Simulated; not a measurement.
Take a 16-atom supercell of Sn in the diamond structure (space group Fd-3m, No. 227; a = 6.655 Å) at its relaxed geometry as the base.

Method: PBE, PAW, 420 eV (scalar-relativistic without spin-orbit coupling).

One neutral defect a cell, atoms relaxed at fixed cell.

One change was made to it. Results:

| quantity | base | after |
|---|---|---|
| largest displacement of a host atom from its site in the perfect cell | – | 0.97 Å |
| pressure | 0.0 GPa | 0.0 GPa |

Problem. Name the change that was made.
A. Sn interstitial (started 2.88 Å from the nearest host atom)
B. H interstitial (started 2.72 Å from the nearest host atom)
C. Sn interstitial (started 2.72 Å from the nearest host atom), symmetric start

Solution. B, H interstitial (started 2.72 Å from the nearest host atom). For comparison, the largest displacement of a host atom from its site in the perfect cell in the other runs: Sn interstitial (started 2.88 Å from the nearest host atom) gives 0.08 Å; Sn interstitial (started 2.72 Å from the nearest host atom), symmetric start gives 0.08 Å.

In so small a cell the defect repeats every few ångströms: this is an ordered compound, not a dilute defect. Defects with a symmetric start kept the site's symmetry and may sit on a saddle; the others started slightly shaken. All final runs are without spin polarisation.
